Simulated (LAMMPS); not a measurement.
SiC (melted from zinc blende) at 3620 K and zero pressure, started from the melt, with several potentials, in cells of their own sizes.

Models:
- MEAM SiC.meam: classical MD, pair style meam, file SiC.meam (LAMMPS)
- SiC.edip: classical MD, pair style edip/multi, file SiC.edip (LAMMPS)
- SiC.gw: classical MD, pair style gw, file SiC.gw (LAMMPS)
- SiC.vashishta: classical MD, pair style vashishta, file SiC.vashishta (LAMMPS); P. Vashishta, R. K. Kalia, A. Nakano, and J. P. Rino. J. Appl. Phys. 101, 103515 (2007).
- SiCGe.tersoff-Si(D)-C: classical MD, pair style tersoff, file SiCGe.tersoff (SiCGe.tersoff-Si(D)-C) (LAMMPS); Tersoff, Phys Rev B, 39, 5566 (1989)
- SiC_1994.tersoff: classical MD, pair style tersoff, file SiC_1994.tersoff (LAMMPS); Tersoff, Phys Rev B, 49, 16349 (1994)
- SiC_Erhart-Albe.tersoff: classical MD, pair style tersoff, file SiC_Erhart-Albe.tersoff (LAMMPS); Erhart and Albe, Phys Rev B, 71, 035211 (2005)

```
potential                 state                  volume  first peak of g(r), C-Si  coordination number of C by Si  self-diffusion coefficient of C (not corrected for cell size)          viscosity  mean atomic frequency  rough cost (ms per atom and simulated ps)
-----------------------  ------  ----------------------  ------------------------  ------------------------------  -------------------------------------------------------------  -----------------  ---------------------  -----------------------------------------
SiC.edip                 liquid    15.23 ± 0.02 Å³/atom        1.96 Å, height 3.0        2.51 (counted to 2.54 Å)                                      (1.4 ± 0.1) × 10^-4 cm²/s  0.84 ± 0.03 mPa s               14.6 THz                                    3 to 10
MEAM SiC.meam            liquid    12.78 ± 0.01 Å³/atom        2.09 Å, height 3.9        3.80 (counted to 2.66 Å)                                      (3.6 ± 0.2) × 10^-5 cm²/s    7.8 ± 0.8 mPa s               20.3 THz                                   10 to 30
SiC.gw                   liquid    12.41 ± 0.04 Å³/atom        1.91 Å, height 4.9        3.51 (counted to 2.42 Å)                                      (4.8 ± 0.3) × 10^-5 cm²/s                  -               16.2 THz                                    3 to 10
SiCGe.tersoff-Si(D)-C    liquid    14.70 ± 0.03 Å³/atom        1.86 Å, height 3.1        1.65 (counted to 2.38 Å)                                      (6.4 ± 0.6) × 10^-6 cm²/s       18 ± 3 mPa s                      -                                    3 to 10
SiC_1994.tersoff         liquid  11.880 ± 0.009 Å³/atom        1.95 Å, height 3.4        2.53 (counted to 2.42 Å)                                      (5.3 ± 0.4) × 10^-6 cm²/s                  -               20.0 THz                                    3 to 10
SiC_Erhart-Albe.tersoff  liquid    16.89 ± 0.09 Å³/atom        1.88 Å, height 4.1        1.88 (counted to 2.42 Å)                                      (6.6 ± 0.4) × 10^-6 cm²/s                  -               18.0 THz                                    3 to 10
SiC.vashishta            liquid    16.16 ± 0.01 Å³/atom        1.86 Å, height 4.9                               -                                      (2.1 ± 0.1) × 10^-4 cm²/s                  -               11.6 THz                                   10 to 30
```

Costs are rough: whole-run CPU time with set-up and analysis, from shared machines, in bands a factor of about three wide.

Caution (rows SiC.edip; SiC.gw; SiCGe.tersoff-Si(D)-C): enthalpy drifts during the constant-pressure average: a transition or slow ageing; fluctuation values are void.

Caution: at ambient pressure real SiC sublimes or decomposes before or as it melts, so this liquid is the model's.

Caution (rows SiC.edip; SiCGe.tersoff-Si(D)-C; SiC_1994.tersoff; SiC_Erhart-Albe.tersoff; SiC.vashishta): a run this short can hold a crystal over, or a liquid under, the potential's own melting point, which these runs don't give.

States go by the mean squared displacement: a species diffuses where it passes 1.5 Å², still rises and gives D over 1e-6 cm²/s; a crystal has left its structure where atoms lie 0.35 Å off their sites on average or a cubic box changes its shape by 3 %, or the axial ratios of another lie 8 % off the starting cell's, which the potential's own relaxation can also do.

Errors of D are the spread over four groups of atoms in one short run; a floor of about 5 %, a picked value, is safer.

The mean atomic frequency is the mean over the spectrum of the atoms' velocities, which in a liquid includes diffusive motion as well as vibration.

Uncertainties are statistical and leave out the potential's own error.
